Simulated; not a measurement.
PbI2 (R-3m, No. 166), treated with r²SCAN (plane waves, PAW).

Run with plane-wave cutoff 500 eV, 10×10×10 k mesh, Fermi–Dirac smearing 0.05 eV, scalar-relativistic PAW data made under PBE.

Cell (relaxed at this level):

```xyz
3
Lattice="2.3142 1.3361 7.3503 -2.3142 1.3361 7.3503 0.0000 -2.6722 7.3503" Properties=species:S:1:pos:R:3 pbc="T T T"
Pb     0.0000     0.0000     0.0000
I      0.0000     0.0000    16.5603
I      0.0000     0.0000     5.4905
```

Question: Estimate the band gap that the calculation returns.

Answer: 
- band gap: 2.78 eV (on the SCF k mesh)

Note: the cell comes from a level without a dispersion term, which matters for the spacing of layers, chains or molecules; the volume lies 9 % above that of the published cell; the cell has widely spaced layers and the level no dispersion term, so their spacing and the moduli can rest on weak binding.

Spin–orbit coupling is not included; with these elements it can move the gap by several tenths of an eV or more.

Static lattice: no zero-point or thermal effects.

It cost around 120 core-seconds (rough) of CPU time.
